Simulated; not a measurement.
BN: response to strain

The reference is BN in the zinc blende structure (space group F-43m, No. 216; a = 3.625 Å). Axes: x, y, z lie along the cube axes.

Strains are applied to the cell and any free atomic positions relax; under biaxial strain the out-of-plane vector relaxes too.

Method: DFT with PBE, PAW potentials and a 420 eV plane-wave cutoff, without spin-orbit coupling.

Notes on the quantities. energy relative to the base: free energy F.

| biaxial strain, plane normal [111], relaxed out of plane (%) | energy relative to the base (meV/atom) |
|---|---|
| 0 | 0.0 |
| 0.42 | 0.7 |
| 0.83 | 2.6 |
| 1.25 | ? |
| 1.67 | 10.2 |
| 2.08 | 15.6 |
| 2.5 | 22.3 |

Question: Fit ΔE = Aε² + Bε³ (ε in %) to the rows shown and predict the withheld row.

Answer: Least squares on the printed values gives A = 3.84 and B = -0.11 meV/atom (largest residual 0.0 meV/atom); this predicts 5.8 meV/atom, and the run gives 5.7 meV/atom, in agreement.

Stability against distortions was not tested.
